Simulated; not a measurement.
Cubic perovskite CsCaF3 was calculated with PBEsol-D3(BJ) (plane waves, PAW).

Numerical settings: plane-wave cutoff 520 eV, 8×8×8 k mesh, Fermi–Dirac smearing 0.01 eV, scalar-relativistic PAW data made under PBE.

A third-order Birch–Murnaghan fit to the energies gives V0 = 17.661 Å³/atom, B0 = 57.3 GPa, B′ = 4.9.

```
V (Å³/atom)     P (GPa)
-----------  ----------
16.600             4.13
16.953             2.59
17.306             1.22
17.659             0.01
18.013       (withheld)
18.366       (withheld)
18.719       (withheld)
```

Q: Estimate the withheld pressures from this fit; the answers are the runs' own values.

A: 
- 18.013, P (GPa): -1.08
- 18.366, P (GPa): -2.04
- 18.719, P (GPa): -2.90

The formula P = (3/2) B0 (x^(7/3) − x^(5/3)) [1 + (3/4)(B′ − 4)(x^(2/3) − 1)] with x = V0/V meets the computed pressures within 0.01 GPa when these rounded values are put in.

Measured, for comparison: bulk modulus 50.9 GPa (room temperature, no zero-point or thermal correction; as tabulated in Vaitheeswaran et al. (2016), arXiv:1609.00541). Computed (rounded) less measured: bulk modulus +13 %.

Note: the relaxation could not lower the start's symmetry, so the cell can be a saddle point above a distorted one.

Spin–orbit coupling is not included.

The computed numbers hold no vibrational or temperature effects.

It cost roughly 80 core-seconds of CPU time.

The program is a quantum-chemistry and plane-wave code.
